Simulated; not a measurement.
## Amorphous silicon carbide (Si₂₄C₄₀)

It comes from a melt-quench run on a machine-learned potential (CHGNet), relaxed afterwards by DFT. The hot cell started wider than the set density and was brought back towards it in steps. It is the lowest in DFT energy of 2 quenches. It is a model cell: composition and starting density were chosen by hand, and all elements were melted together. No dispersion term was used. It was annealed in between by ab initio MD, 81 steps of 1.5 fs from 1925 K.

Level of theory: PBE, scalar-relativistic without spin-orbit coupling (plane waves to 420 eV, PAW). Geometry, pressure, stress and energy are those of the PBE run. Its sampling: a 2×2×2 Γ-centred mesh; Fermi-Dirac width 0.05 eV; no spin polarisation. The levels at the Fermi energy are partly filled. A closed spacing in one fast-quenched cell at PBE doesn't show the material to be a metal.

| Property | Result |
|---|---|
| Number of atoms in the cell | 64 |
| Density (volume relaxed, without dispersion) | 2.93 g/cm³ |
| Volume per atom | 69.0 bohr³ |
| Pressure on a 2×2×2 Γ-centred mesh | -0.05 GPa |
| Largest force and stress component on that mesh (the relaxation ran on one k-point at (1/4, 1/4, 1/4)) | 0.22 eV/Å and 4.0 GPa |
| Energy relative to 6H silicon carbide + graphite (lowest mix at this level among the phases computed, not always the ambient ones) | 0.726 eV/atom |
| Gap on a 2×2×2 Γ-centred mesh (PBE) | within the smearing (under twice its width) |

Bonds are counted up to Si-Si 2.66 Å, Si-C 2.24 Å, C-C 1.78 Å.

```yaml
Mean coordination of Si: 4.46 (1 with 3, 13 with 4, 8 with 5, 2 with 6)
Mean coordination of C: 3.67 (15 with 3, 23 with 4, 2 with 5)
Mean Si-C bond: 1.930 Å (spread 0.068 Å, 81 counted)
Mean C-C bond: 1.509 Å (spread 0.059 Å, 33 counted)
```

Its density started from a set value of 3.04 g/cm³. Cooling (nominally 860 K/ps over its main leg) ran many orders faster than in experiment, which tends to leave more defects and strain. One small periodic cell is one sample of the glass; other quenches scatter about these values. The volume was free in the relaxation, at fixed shape. Stress components on the final sampling reach 4.0 GPa. On a 2×2×2 Γ-centred mesh force components of up to 0.22 eV/Å stay, since the relaxation ran on one k-point at (1/4, 1/4, 1/4).
